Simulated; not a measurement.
The first run of each system starts from parallel moments on all its atoms from V to Ni; any other order comes from its own run or couplings.

FeO: ordering temperature by several functionals

Given:

```xyz
2
Lattice="0.0000 2.1312 2.1312 2.1312 0.0000 2.1312 2.1312 2.1312 0.0000" Properties=species:S:1:pos:R:3 pbc="T T T"
Fe     0.0000     0.0000     0.0000
O      2.1312     2.1312     2.1312
```

All levels run on one cell, taken as given; the pressures of the states tabled below differ: LDA -13, PBE 4, PBE+U (Fe 5.3 eV) 22, PBEsol -5 GPa.

All runs by the program (plane waves, PAW, no spin-orbit coupling). Each level starts from the same collinear signs and may move once to an order that its couplings favour. T is the Tyablikov value of a classical Heisenberg model on couplings at constrained moments; it is listed only where the order reached is stable and of the measured type (ferro-, ferri- or compensated antiferromagnetic; the pattern itself was not checked), and not for crystals whose measured order is non-collinear or of long period.

```
level              largest site moment (μB, in a sphere of 0.41 times the shortest bond)                                         state reached           T (K)  rough cost of the first couplings against PBE (one kind of shared host)
-----------------  ---------------------------------------------------------------------  ----------------------------------------------------  --------------  -----------------------------------------------------------------------
LDA                                                                                 3.20  antiferromagnetic (compensated), doubled cell, metal  not comparable                                                     within a factor of 2
PBE                                                                                 3.26  antiferromagnetic (compensated), doubled cell, metal  not comparable                                                                        1
PBE+U (Fe 5.3 eV)                                                                   3.54                                  ferromagnetic, metal  not comparable                                                            about 3 times
PBEsol                                                                              3.25  antiferromagnetic (compensated), doubled cell, metal  not comparable                                                     within a factor of 2
```

The three antiferromagnetic states are unstable against rotating their moments. PBE+U stayed in the ferromagnetic order it started from and was not run in an antiferromagnetic one, so that row need not be its ground state; real FeO is an antiferromagnetic insulator. PBE+U also ran at a higher cutoff (930 eV against 420 eV), so its cost is not that of U alone.

The measured Néel temperature is 192 K (Guntram Fischer, Markus Däne, Arthur Ernst et al., Physical Review B (2009), arXiv:0905.0391). No level reached a stable order of the measured type with a settled temperature, so none can be set against it.

The program is an electronic-structure code.
